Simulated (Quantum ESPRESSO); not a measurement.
Input and output of a self-consistent single point for Ti6H2O13 (C2/m, 21 atoms in the cell) (Quantum ESPRESSO)

Computed with PBEsol, PseudoDojo standard norm-conserving (PBESOL) pseudopotentials (plane waves; Quantum ESPRESSO).

Input:

```fortran
&control
   calculation = 'scf'
   prefix = 'pwscf'
   outdir = './out'
   pseudo_dir = './'
   tprnfor = .true.
   tstress = .true.
/
&system
   ibrav = 0
   nat = 21
   ntyp = 3
   ecutwfc = 85
   occupations = 'fixed'
   nbnd = 82
/
&electrons
   conv_thr = 1.0d-10
   mixing_beta = 0.7
/
ATOMIC_SPECIES
Ti    47.8670  Ti.upf
H      1.0080  H.upf
O     15.9990  O.upf
ATOMIC_POSITIONS crystal
Ti    0.8854900000    0.8854900000    0.9080200000
Ti    0.1145100000    0.1145100000    0.0919800000
Ti    0.8335500000    0.8335500000    0.5516800000
Ti    0.1664500000    0.1664500000    0.4483200000
Ti    0.7712600000    0.7712600000    0.2271100000
Ti    0.2287400000    0.2287400000    0.7728900000
H     0.0001700000    0.0001700000    0.6868600000
H     0.9998300000    0.9998300000    0.3131400000
O     0.0000000000    0.0000000000    0.0000000000
O     0.7626300000    0.7626300000    0.7514900000
O     0.2373700000    0.2373700000    0.2485100000
O     0.9356300000    0.9356300000    0.6983100000
O     0.0643700000    0.0643700000    0.3016900000
O     0.7029700000    0.7029700000    0.4342100000
O     0.2970300000    0.2970300000    0.5657900000
O     0.8745000000    0.8745000000    0.3816400000
O     0.1255000000    0.1255000000    0.6183600000
O     0.6425000000    0.6425000000    0.1250800000
O     0.3575000000    0.3575000000    0.8749200000
O     0.8301900000    0.8301900000    0.0760700000
O     0.1698100000    0.1698100000    0.9239300000
K_POINTS automatic
4 4 2  0 0 0
CELL_PARAMETERS angstrom
   7.4572500000    -1.8851900000     0.0000000000
   7.4572500000     1.8851900000     0.0000000000
  -1.2440290000     0.0000000000     9.3020120000
```

Output, abridged:

```
     Message from routine setup:
     using ibrav=0 with symmetry is DISCOURAGED, use correct ibrav instead
     G-vector sticks info
     --------------------
     sticks:   dense  smooth     PW     G-vecs:    dense   smooth      PW
     Sum        2707    2707    783               186763   186763   28975

     bravais-lattice index     =            0
     lattice parameter (alat)  =      14.5355  a.u.
     unit-cell volume          =    1764.9700 (a.u.)^3
     number of atoms/cell      =           21
     number of atomic types    =            3
     number of electrons       =       152.00
     number of Kohn-Sham states=           82
     kinetic-energy cutoff     =      85.0000  Ry
     charge density cutoff     =     340.0000  Ry
     scf convergence threshold =      1.0E-10
     mixing beta               =       0.7000
     number of iterations used =            8  plain     mixing
     Exchange-correlation= PBESOL
                           (   1   4  10   8   0   0   0)

     crystal axes: (cart. coord. in units of alat)
               a(1) = (   0.969500  -0.245089   0.000000 )
               a(2) = (   0.969500   0.245089   0.000000 )
               a(3) = (  -0.161733   0.000000   1.209334 )

     reciprocal axes: (cart. coord. in units 2 pi/alat)
               b(1) = (  0.515729 -2.040072  0.068972 )
               b(2) = (  0.515729  2.040072  0.068972 )
               b(3) = ( -0.000000  0.000000  0.826901 )

     ./Ti.upf
     Pseudo is Norm-conserving + core correction, Zval = 12.0
     Using radial grid of 1586 points,  6 beta functions with:

     ./H.upf
     Pseudo is Norm-conserving, Zval =  1.0
     Using radial grid of 1180 points,  3 beta functions with:

     ./O.upf
     Pseudo is Norm-conserving + core correction, Zval =  6.0
     Using radial grid of  936 points,  5 beta functions with:

     atomic species   valence    mass     pseudopotential
   [... lines left out ...]
        k(    1) = (   0.0000000   0.0000000   0.0000000), wk =   0.0625000
        k(    2) = (   0.0000000   0.0000000  -0.4134507), wk =   0.0625000
        k(    3) = (   0.1289324   0.5100181   0.0172431), wk =   0.2500000
        k(    4) = (   0.1289324   0.5100181  -0.3962076), wk =   0.2500000
        k(    5) = (  -0.2578647  -1.0200361  -0.0344862), wk =   0.1250000
        k(    6) = (  -0.2578647  -1.0200361  -0.4479370), wk =   0.1250000
        k(    7) = (   0.2578647   0.0000000   0.0344862), wk =   0.1250000
        k(    8) = (   0.2578647   0.0000000  -0.3789645), wk =   0.1250000
        k(    9) = (  -0.1289324  -1.5300542  -0.0172431), wk =   0.2500000
        k(   10) = (  -0.1289324  -1.5300542  -0.4306939), wk =   0.2500000
        k(   11) = (   0.0000000  -1.0200361   0.0000000), wk =   0.1250000
        k(   12) = (   0.0000000  -1.0200361  -0.4134507), wk =   0.1250000
        k(   13) = (  -0.5157295   0.0000000  -0.0689724), wk =   0.0625000
        k(   14) = (  -0.5157295   0.0000000  -0.4824232), wk =   0.0625000

     Dense  grid:   186763 G-vectors     FFT dimensions: (  90,  90, 108)

     Initial potential from superposition of free atoms

     starting charge     151.9910, renormalised to     152.0000
     Self-consistent Calculation

     iteration #  1     ecut=    85.00 Ry     beta= 0.70
     Davidson diagonalization with overlap
     ethr =  1.00E-02,  avg # of iterations =  2.0

     total energy              =   -1140.17377043 Ry
     estimated scf accuracy    <       8.33653739 Ry

     iteration #  2     ecut=    85.00 Ry     beta= 0.70
     Davidson diagonalization with overlap
     ethr =  5.48E-03,  avg # of iterations =  8.1

     total energy              =   -1129.45816785 Ry
     estimated scf accuracy    <     109.02502494 Ry

     iteration #  3     ecut=    85.00 Ry     beta= 0.70
     Davidson diagonalization with overlap
     ethr =  5.48E-03,  avg # of iterations =  6.5

     total energy              =   -1142.60944374 Ry
     estimated scf accuracy    <      13.17938500 Ry

   [... 19 blocks of this kind left out ...]

     iteration # 23     ecut=    85.00 Ry     beta= 0.70
     Davidson diagonalization with overlap
     ethr =  4.50E-13,  avg # of iterations =  2.5

     total energy              =   -1144.73803609 Ry
     estimated scf accuracy    <          4.7E-10 Ry

     iteration # 24     ecut=    85.00 Ry     beta= 0.70
     Davidson diagonalization with overlap
     ethr =  3.08E-13,  avg # of iterations =  5.4
     End of self-consistent calculation

          k = 0.0000 0.0000 0.0000 ( 23381 PWs)   bands (ev):

   -51.4232 -51.4045 -51.2796 -51.2770 -51.1962 -51.1953 -27.9440 -27.9345
   -27.9029 -27.8002 -27.7741 -27.7723 -27.7451 -27.7219 -27.7149 -27.6913
   -27.6235 -27.6182 -27.6179 -27.6128 -27.5461 -27.5442 -27.5417 -27.5375
   -13.1970 -13.0164 -12.5793 -12.2727 -12.0933 -11.7881 -11.5140 -11.4735
   -11.2629 -11.2210 -11.1186 -11.0731 -10.9646  -1.3107  -1.2291   0.3082
     0.3601   0.5384   0.8081   0.8633   0.8669   1.1909   1.3115   1.3368
     1.4836   1.5978   1.7842   1.8100   1.9087   2.0344   2.2185   2.3895
     2.5093   2.6386   2.7797   2.9817   3.0686   3.0969   3.1801   3.2145
     3.3313   3.4220   3.4598   3.4726   3.5066   3.5703   3.7160   3.7338
     3.7426   4.1622   4.2071   4.3589   7.4266   7.5293   7.6603   7.8135
     8.1174   8.1313

          k = 0.0000 0.0000-0.4135 ( 23386 PWs)   bands (ev):

   -51.4232 -51.4045 -51.2797 -51.2770 -51.1958 -51.1957 -27.9485 -27.9345
   -27.8998 -27.8166 -27.7741 -27.7728 -27.7353 -27.7149 -27.6949 -27.6830
   -27.6448 -27.6185 -27.6177 -27.6169 -27.5461 -27.5450 -27.5427 -27.5370
   -13.1663 -13.0352 -12.5778 -12.3577 -12.0136 -11.7979 -11.5282 -11.4756
   -11.2265 -11.1832 -11.1562 -11.0680 -10.9881  -1.3297  -1.2212   0.3456
     0.3537   0.4833   0.8403   0.8572   1.1324   1.1407   1.2783   1.2962
     1.3345   1.3457   1.7178   1.7928   2.0310   2.1611   2.3250   2.4866
     2.7017   2.8420   2.8466   2.8557   2.8715   3.0205   3.2065   3.2206
     3.2274   3.3250   3.3771   3.4429   3.4878   3.6516   3.7059   3.8266
     3.9303   3.9358   4.2462   4.2826   7.4246   7.6417   7.6523   7.6755
     7.8789   8.0461

   [... 12 blocks of this kind left out ...]

     highest occupied, lowest unoccupied level (ev):     4.4448    7.3948

!    total energy              =   -1144.73803609 Ry
     estimated scf accuracy    <          8.7E-11 Ry

     The total energy is the sum of the following terms:
     one-electron contribution =    -825.91257783 Ry
     hartree contribution      =     467.65259390 Ry
     xc contribution           =    -211.62956620 Ry
   [... lines left out ...]
     atom    9 type  3   force =     0.00000000    0.00000000    0.00000000
     atom   10 type  3   force =     0.00467722    0.00000000   -0.00096796
     atom   11 type  3   force =    -0.00467722    0.00000000    0.00096796
     atom   12 type  3   force =    -0.01599376    0.00000000   -0.00285872
     atom   13 type  3   force =     0.01599376    0.00000000    0.00285872
     atom   14 type  3   force =     0.00438275    0.00000000    0.00279677
     atom   15 type  3   force =    -0.00438275    0.00000000   -0.00279677
     atom   16 type  3   force =    -0.01737361    0.00000000    0.00827814
     atom   17 type  3   force =     0.01737361    0.00000000   -0.00827814
     atom   18 type  3   force =     0.00609764    0.00000000    0.00141909
     atom   19 type  3   force =    -0.00609764    0.00000000   -0.00141909
     atom   20 type  3   force =    -0.00577487   -0.00000000    0.00453060
     atom   21 type  3   force =     0.00577487   -0.00000000   -0.00453060

     Total force =     0.041146     Total SCF correction =     0.000013

          total   stress  (Ry/bohr**3)                   (kbar)     P=      -59.00
  -0.00039610   0.00000000  -0.00000163          -58.27        0.00       -0.24
   0.00000000  -0.00036956   0.00000000            0.00      -54.36        0.00
  -0.00000163  -0.00000000  -0.00043748           -0.24       -0.00      -64.35

   JOB DONE.
```

The run converged in 24 iterations.

The starting cell comes from a database of computed structures (which also holds hypothetical and non-ambient phases and stackings), without a prior relaxation at this level. With a pressure of about -6 GPa the cell is away from its equilibrium volume at this level.

Cost on one core of a shared machine: roughly 50 min.
